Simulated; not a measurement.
A set of related cells and their size of the site moment on Ni.

Cell A: a stack of composition Ni5C2 built on Ni (fcc, Fm-3m) (111), with 5 atoms on that crystal's sites, 7 atoms, hexagonal cell of 2.46 Å (5.2 Å²), symmetry P3m1, 11.1 Å thick under 15 Å of vacuum, in-plane vectors held at the crystal's, which may strain the added film; planes from bottom to top: Ni × 5 | C2, its two faces unlike (dipole correction applied); spin state with PBE: parallel moments, net moment 3.2 μB a cell, k-point mesh 21×21×1.
```
CELL_PARAMETERS angstrom
      2.46089     0.00000     0.00000
     -1.23045     2.13119     0.00000
      0.00000     0.00000    26.12797
ATOMIC_POSITIONS crystal
  Ni 0.00000 0.00000 0.29528
  Ni 0.33333 0.66667 0.37213
  Ni 0.66667 0.33333 0.44913
  Ni 0.00000 0.00000 0.52607
  Ni 0.33333 0.66667 0.60274
  C  0.33333 0.66667 0.72095
  C  0.00000 0.00000 0.72101
```

Cell B: a stack of composition NiC4 on held in-plane vectors close to, but slightly shorter than, those of Ni (fcc, Fm-3m) (111), and not a cut of that crystal, 5 atoms, hexagonal cell of 2.45 Å (5.2 Å²), symmetry P6/mmm, 6.7 Å thick under 13 Å of vacuum, so it may be strained; planes from bottom to top: C2 | Ni | C2; a model cell; spin state with PBE: net moment 0.8 μB a cell, k-point mesh 21×21×1.
```
CELL_PARAMETERS angstrom
      2.44904     0.00000     0.00000
     -1.22452     2.12093     0.00000
      0.00000     0.00000    19.95007
ATOMIC_POSITIONS crystal
  C  0.00000 0.00000 0.33166
  C  0.33333 0.66667 0.33166
  Ni 0.66667 0.33333 0.50000
  C  0.00000 0.00000 0.66834
  C  0.33333 0.66667 0.66834
```

All numbers come from an electronic-structure code, plane waves with PAW, its PAW set soft_1, cutoff 420 eV, 500 eV for r2SCAN. The structures are at rest with PBE+D3(BJ), within the held lattices; other levels are single points on them. Neutral cells; Fermi-Dirac smearing of at most 0.10 eV in the solids, energies taken to zero width. The lattices are those relaxed with PBE+D3(BJ) or held as stated, so at other levels the solids can be strained, which adds to the spread. Cells are local rest points, mostly with their start's symmetry. Spin states are those reached from the starting moments, not proven ground states. Values are for these cell sizes. A dispersion term ran beside these levels; it doesn't touch the electrons. Spin density integrated in a sphere around each atom; mean over the atoms, with the range where they differ.

Values (μB):

```
cell                  PBE               r2SCAN
----  -------------------  -------------------
A     0.68 (0.66 to 0.69)  0.83 (0.78 to 0.87)
B                    0.86                 1.04
```

With PBE the value of B exceeds that of A by 0.18 μB. With r2SCAN the value of B exceeds that of A by 0.21 μB.
